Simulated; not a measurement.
Consider the following.

```xyz
5
Lattice="5.6059 0.0000 0.0000 2.8030 4.8549 0.0000 2.8030 -1.6183 2.3512" Properties=species:S:1:pos:R:3 pbc="T T T"
K      0.0000     0.0000     0.0000
Ta     2.8030     1.6183     1.1756
O      2.8030     0.0000     0.0000
O      1.4015     2.4274     0.0000
O      4.2045     2.4274     0.0000
```

No spin polarisation.

The values are results of PBE (PAW; 420 eV plane waves; spin-orbit coupling left out), not measurements. Settings: 8×8×8 k-points, 0.05 eV Fermi–Dirac smearing.

### Question
What is the computed space group?

### Answer
R-3m (No. 166).

### Question
Predict the smallest direct gap.

### Answer
2.74 eV.

### Question
Estimate the mean in-plane stress (compression positive).

### Answer
+5.4 GPa.

### Question
Predict the gap character.

### Answer
Indirect, T → Γ.

With Ta present, leaving out spin-orbit coupling can change the band edges. The cells carry an imposed strain or load. Whether these cells are dynamically stable was not tested. The cell was made from KTaO3 in the cubic perovskite structure (space group Pm-3m, No. 221) by this change: biaxial strain −1.50 %, plane normal [111], relaxed out of plane.
